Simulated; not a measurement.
Take P in the black-P type structure (space group Cmce, No. 64; a = 3.323 Å, b = 10.194 Å, c = 4.163 Å; layered, stacked along the Cartesian y axis) as the base.

Computed with PBE-D3(BJ)/PAW, no spin-orbit coupling, earlier PAW set.

Base values:

| Quantity | Value |
|---|---|
| Band gap | zero |

Modification: the layers are restacked (one layer a cell, next layer shifted by [0, 1/2], start Cccm; a/√3 is a third of the long diagonal of a hexagonal layer's cell, and shifts in brackets are in units of the in-plane vectors) and relaxed.

Starting cell:

```
CELL_PARAMETERS angstrom
     -3.32260     0.00000     0.00000
      0.00000    -4.16293     0.00000
      0.00000     2.08147     5.09711
ATOMIC_POSITIONS crystal
  P  0.50000 0.57178 0.00000
  P  0.00000 0.92822 0.00000
  P  0.00000 0.28462 0.42568
  P  0.50000 0.64106 0.42568
```

Q: How does this affect the gap between layers?

A: The gap between layers comes out as 3.01 Å.

Q: What happens to the energy relative to the base?

A: The energy grows by 0.02 eV/atom (to 0.01 eV only: unlike meshes or grids).

Q: What does the calculation give for the band gap after the change?

A: The band gap is still zero.

Whether these cells are dynamically stable was not tested. A zero or small gap of P can be the functional's error rather than a property of the material.
